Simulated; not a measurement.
**GeS, stacking variants**

Consider GeS in the GeS type structure (space group Pnma, No. 62; a = 10.661 Å, b = 3.681 Å, c = 4.356 Å; layered, stacked along the Cartesian x axis).

Each stacking is fully relaxed; a/√3 is a third of the long diagonal of a hexagonal layer's cell, and shifts in brackets are in units of the in-plane vectors.

Levels (PAW): PBE-D3(BJ) (420 eV, no SOC); HSE06 (420 eV, no SOC); PBE+SOC (420 eV, spin-orbit coupling included).

Band gaps by level, all at the geometries relaxed with PBE-D3(BJ):

| case | PBE-D3(BJ) | HSE06 | PBE+SOC |
|---|---|---|---|
| base | 1.24 eV | 1.80 eV | 1.23 eV |
| one layer a cell, next layer shifted by [1/2, 1/2], start Imm2 | 0.25 eV | 0.70 eV | 0.25 eV |
| one layer a cell, next layer shifted by [1/2, 0], start Cmc2_1 | 1.01 eV | 1.62 eV | 1.01 eV |
| two layers a cell, second turned by 180° and not shifted, start Pnnm | 0.62 eV | ___ | 0.61 eV |
| one layer a cell, next layer not shifted, start Pmn2_1 | 1.04 eV | ___ | 1.02 eV |
| one layer a cell, next layer shifted by [0, 1/2], start Ama2 | 0.57 eV | 1.04 eV | 0.57 eV |

**Question.** What belongs in the blanks?

**Answer.** 
- two layers a cell, second turned by 180° and not shifted, start Pnnm, HSE06: 1.12 eV
- one layer a cell, next layer not shifted, start Pmn2_1, HSE06: 1.56 eV

Single points use the geometry relaxed with PBE-D3(BJ). HSE06 was sampled on its mesh, a few special points and the semilocal edge points, so its gap is an upper bound. The spin-orbit shifts are approximate. Stability against distortions was not tested. The program warned that a D3 coordination switch lies within reach, so dispersion energies are less smooth here. A zero or small gap of GeS can be the functional's error rather than a property of the material.
